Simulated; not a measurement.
```
CELL_PARAMETERS angstrom
     15.50000     0.00000     0.00000
      0.00000    14.50000     0.00000
      0.00000     0.00000     4.09892
ATOMIC_POSITIONS crystal
  Mo 0.36907 0.39827 0.00000
  Mo 0.35636 0.50000 0.50000
  Mo 0.36907 0.60173 0.00000
  Mo 0.50000 0.39388 0.50000
  Mo 0.50000 0.50000 0.00000
  Mo 0.50000 0.60612 0.50000
  Mo 0.63093 0.39827 0.00000
  Mo 0.64364 0.50000 0.50000
  Mo 0.63093 0.60173 0.00000
```

Computed with PBE (plane waves to 420 eV, PAW). Mesh 1×1×14. No spin polarisation, so a magnetic state wasn't tested. It repeats along c; a and b span vacuum. A model structure. Symmetry and one short period hold its shape; lower forms weren't sought. Values not marked SOC lack spin–orbit coupling. Buckling under compression is shut out by symmetry and the short period.

Say what this body is, and give its properties.

Bare Mo wire along [110], 9 atoms a period. An idealised model, cut from the bulk lattice.
largest distance between nuclei across the axis: 5.02 Å
energy over the bulk Mo: +1956 meV/atom
PBE gap: none (under 0.01 eV)
crossings of the Fermi level between Γ and the zone edge (49 points): 5, each for both spins (ideal conductance 5 × 2e²/h)
axial stiffness dF/dε: 55 nN
